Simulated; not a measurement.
Band offsets of InP less GaAs at a (001) junction, both in the zinc blende type on the lattice of InP, left-cation interfaces, from a 6/6 superlattice relaxed at PBE. Every level ran on that geometry; hybrids on coarser meshes.

Levels used, each named beside its values: PBE (plane waves to 420 eV, PAW); HSE06 (plane waves to 420 eV, PAW); HSE06 with spin-orbit coupling (plane waves to 420 eV, PAW). Geometries and values that name no level are of the first. Values not marked SOC have no spin–orbit coupling; PBE gaps are too small against experiment. Its k-point mesh 7×7×1, Fermi–Dirac width 0.01 eV. HSE06 ran on meshes of its own (5×5×4, 4×4×1, 4×4×3); its edges and gaps are taken over the mesh and over extra points off it, mostly where PBE has its edges.

```json
[
 {"level": "HSE06", "valence offset (eV)": "-0.49", "conduction offset (eV)": "+0.30", "alignment": "–"},
 {"level": "HSE06+SOC", "valence offset (eV)": "-0.51", "conduction offset (eV)": "+0.31", "alignment": "type I"}
]
```

Task: Why is there no PBE row?

Result: PBE closes the gap, or all but closes it, in a layer or in the superlattice, so band counts don't tell its edges and its line-up can't be trusted.
